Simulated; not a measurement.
A bare Ru wire along [0001], 13 atoms a period, off equilibrium:

```yaml
crystal:
  lattice:
    - [16.50000, 0.00000, 0.00000]
    - [0.00000, 16.50000, 0.00000]
    - [0.00000, 0.00000, 4.29000]
  atoms:
    - { symbol: Ru, position: [0.33515, 0.52379, 0.00000] }
    - { symbol: Ru, position: [0.33515, 0.61897, 0.50000] }
    - { symbol: Ru, position: [0.41758, 0.38103, 0.00000] }
    - { symbol: Ru, position: [0.41758, 0.47621, 0.50000] }
    - { symbol: Ru, position: [0.41758, 0.66656, 0.00000] }
    - { symbol: Ru, position: [0.50000, 0.33344, 0.50000] }
    - { symbol: Ru, position: [0.50000, 0.52379, 0.00000] }
    - { symbol: Ru, position: [0.50000, 0.61897, 0.50000] }
    - { symbol: Ru, position: [0.58242, 0.38103, 0.00000] }
    - { symbol: Ru, position: [0.58242, 0.47621, 0.50000] }
    - { symbol: Ru, position: [0.58242, 0.66656, 0.00000] }
    - { symbol: Ru, position: [0.66485, 0.52379, 0.00000] }
    - { symbol: Ru, position: [0.66485, 0.61897, 0.50000] }
```

All values below come from PBE (plane waves to 420 eV, PAW). Mesh 1×1×14. No spin polarisation, so a magnetic state wasn't tested. Isolated but for its images some 11 Å away. An idealised model, cut from the bulk lattice. Fermi–Dirac width 0.05 eV.

**Question.** What forces act on the atoms (eV/Å, in the order given)?

**Answer.** 
```json
[
 {"atom": "Ru1", "Fx": "1.599", "Fy": "0.386", "Fz": "0.000"},
 {"atom": "Ru2", "Fx": "1.579", "Fy": "-0.911", "Fz": "0.000"},
 {"atom": "Ru3", "Fx": "1.133", "Fy": "1.192", "Fz": "0.000"},
 {"atom": "Ru4", "Fx": "-0.159", "Fy": "-0.092", "Fz": "0.000"},
 {"atom": "Ru5", "Fx": "0.466", "Fy": "-1.578", "Fz": "0.000"},
 {"atom": "Ru6", "Fx": "0.000", "Fy": "1.823", "Fz": "0.000"},
 {"atom": "Ru7", "Fx": "0.000", "Fy": "-0.001", "Fz": "0.000"},
 {"atom": "Ru8", "Fx": "0.000", "Fy": "0.184", "Fz": "0.000"},
 {"atom": "Ru9", "Fx": "-1.133", "Fy": "1.192", "Fz": "0.000"},
 {"atom": "Ru10", "Fx": "0.159", "Fy": "-0.092", "Fz": "0.000"},
 {"atom": "Ru11", "Fx": "-0.466", "Fy": "-1.578", "Fz": "0.000"},
 {"atom": "Ru12", "Fx": "-1.599", "Fy": "0.386", "Fz": "0.000"},
 {"atom": "Ru13", "Fx": "-1.579", "Fy": "-0.911", "Fz": "0.000"}
]
```
